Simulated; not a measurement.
Bond-angle distributions (per cent of the angles at each element, bins of 10°) of a relaxed model of amorphous Al54O81 at 3.10 g/cm³. All values below come from PBE, scalar-relativistic without spin-orbit coupling (plane waves to 420 eV, PAW).

The cell was melted and quenched by ab initio molecular dynamics and then relaxed. The hot cell started wider than the set density and was brought back towards it in steps. It is a model cell: composition and starting density were chosen by hand, and all elements were melted together. No dispersion term was used. Its density started from a set value of 3.21 and ended at 3.10 g/cm³. The quench (nominally 2200 K/ps over its main leg) was far faster than any real one, so the model tends to hold more defects than a real film. A cell of this size samples the disorder only roughly. Volume and shape were free in the relaxation.

Neighbours within Al-Al 2.66 Å, Al-O 2.28 Å, O-O 1.58 Å count as bonded. Two cations that share two anions don't count as bonded, nor two that share one unless they lie closer than Al-Al 2.59 Å.

```json
[
 {"angle (°)": "50-60", "at Al": "0", "at O": "0"},
 {"angle (°)": "60-70", "at Al": "0", "at O": "0"},
 {"angle (°)": "70-80", "at Al": "4", "at O": "0"},
 {"angle (°)": "80-90", "at Al": "20", "at O": "4"},
 {"angle (°)": "90-100", "at Al": "22", "at O": "21"},
 {"angle (°)": "100-110", "at Al": "22", "at O": "11"},
 {"angle (°)": "110-120", "at Al": "12", "at O": "19"},
 {"angle (°)": "120-130", "at Al": "6", "at O": "24"},
 {"angle (°)": "130-140", "at Al": "3", "at O": "12"},
 {"angle (°)": "140-150", "at Al": "2", "at O": "4"},
 {"angle (°)": "150-160", "at Al": "4", "at O": "2"},
 {"angle (°)": "160-170", "at Al": "3", "at O": "2"},
 {"angle (°)": "170-180", "at Al": "2", "at O": "0"}
]
```

They go with these counts of neighbours within the cut-offs, cation contacts included: Al mean 4.6, most often 5; O mean 3.0, most often 3.
